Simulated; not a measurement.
Start of a relaxation of fluorite (0 0 1) on cubic SrTiO3 (0 0 1) (film strained to the substrate, faces as cut), prepared with a machine-learned potential:

```yaml
crystal:
  lattice:
    - [3.93679, 0.00000, 0.06523]
    - [0.00000, 3.93679, -0.00216]
    - [-0.55371, -1.98468, 26.39805]
  atoms:
    - { symbol: Sr, position: [0.11282, 0.15412, 0.12103] }
    - { symbol: Ti, position: [0.61967, 0.62944, 0.03642] }
    - { symbol: O, position: [0.13044, 0.63589, 0.02360] }
    - { symbol: O, position: [0.63116, 0.13368, 0.02100] }
    - { symbol: O, position: [0.62108, 0.65711, 0.10301] }
    - { symbol: Sr, position: [0.11550, 0.23406, 0.28122] }
    - { symbol: Ti, position: [0.61355, 0.69037, 0.19573] }
    - { symbol: O, position: [0.11563, 0.68468, 0.18321] }
    - { symbol: O, position: [0.61464, 0.18633, 0.18322] }
    - { symbol: O, position: [0.61588, 0.72432, 0.26277] }
    - { symbol: Sr, position: [0.12106, 0.33827, 0.43952] }
    - { symbol: Ti, position: [0.61985, 0.77719, 0.35548] }
    - { symbol: O, position: [0.11814, 0.76309, 0.34315] }
    - { symbol: O, position: [0.61720, 0.26553, 0.34312] }
    - { symbol: O, position: [0.62651, 0.81324, 0.42267] }
    - { symbol: Ti, position: [0.60297, 0.89735, 0.51116] }
    - { symbol: O, position: [0.14155, 0.86076, 0.49859] }
    - { symbol: O, position: [0.63217, 0.35238, 0.49884] }
    - { symbol: Ca, position: [0.22019, 0.07818, 0.74981] }
    - { symbol: Ca, position: [0.69048, 0.51042, 0.64448] }
    - { symbol: Ca, position: [0.14772, 0.12784, 0.95992] }
    - { symbol: Ca, position: [0.70074, 0.61712, 0.85414] }
    - { symbol: F, position: [0.74265, 0.04150, 0.69423] }
    - { symbol: F, position: [0.26806, 0.55906, 0.71191] }
    - { symbol: F, position: [0.18796, 0.42790, 0.61167] }
    - { symbol: F, position: [0.65650, 0.91757, 0.58049] }
    - { symbol: F, position: [0.65705, 0.12001, 0.91062] }
    - { symbol: F, position: [0.16017, 0.61287, 0.91605] }
    - { symbol: F, position: [0.20362, 0.61963, 0.81277] }
    - { symbol: F, position: [0.71332, 0.10667, 0.80337] }
```

Computed with PBE (plane waves to 420 eV, PAW). No spin–orbit coupling; the runs are not spin-polarised. Its k-point mesh 6×6×1, Fermi–Dirac width 0.05 eV.

Held fixed: cell quantities a, b, gamma; free forces relaxed under 0.04 eV/Å.

Question: What does it relax into, and how much energy is released?

Answer: The energy falls by 0.121 eV, and the end has space group P1.

```yaml
crystal:
  lattice:
    - [3.93669, 0.00000, 0.07100]
    - [-0.00018, 3.93678, 0.00825]
    - [-0.51461, -1.91486, 26.37684]
  atoms:
    - { symbol: Sr, position: [0.14810, 0.18967, 0.12107] }
    - { symbol: Ti, position: [0.64751, 0.65131, 0.03606] }
    - { symbol: O, position: [0.15809, 0.65711, 0.02214] }
    - { symbol: O, position: [0.65838, 0.15527, 0.02032] }
    - { symbol: O, position: [0.65099, 0.68404, 0.10237] }
    - { symbol: Sr, position: [0.14967, 0.26475, 0.28160] }
    - { symbol: Ti, position: [0.64845, 0.72416, 0.19566] }
    - { symbol: O, position: [0.15006, 0.71988, 0.18281] }
    - { symbol: O, position: [0.64984, 0.21990, 0.18275] }
    - { symbol: O, position: [0.64985, 0.75620, 0.26226] }
    - { symbol: Sr, position: [0.14275, 0.35026, 0.44069] }
    - { symbol: Ti, position: [0.65032, 0.80289, 0.35590] }
    - { symbol: O, position: [0.15037, 0.79244, 0.34304] }
    - { symbol: O, position: [0.65061, 0.29279, 0.34306] }
    - { symbol: O, position: [0.65285, 0.83110, 0.42245] }
    - { symbol: Ti, position: [0.61351, 0.91293, 0.51410] }
    - { symbol: O, position: [0.16208, 0.87145, 0.49909] }
    - { symbol: O, position: [0.64964, 0.36020, 0.49999] }
    - { symbol: Ca, position: [0.15620, 0.01698, 0.74954] }
    - { symbol: Ca, position: [0.64753, 0.46433, 0.64478] }
    - { symbol: Ca, position: [0.15228, 0.12066, 0.95941] }
    - { symbol: Ca, position: [0.65366, 0.56907, 0.85413] }
    - { symbol: F, position: [0.66240, 0.99100, 0.69627] }
    - { symbol: F, position: [0.16834, 0.49835, 0.70984] }
    - { symbol: F, position: [0.14787, 0.42861, 0.60882] }
    - { symbol: F, position: [0.64155, 0.92263, 0.58339] }
    - { symbol: F, position: [0.64999, 0.09644, 0.91092] }
    - { symbol: F, position: [0.14868, 0.59814, 0.91460] }
    - { symbol: F, position: [0.15313, 0.54857, 0.81146] }
    - { symbol: F, position: [0.65359, 0.04548, 0.80466] }
```
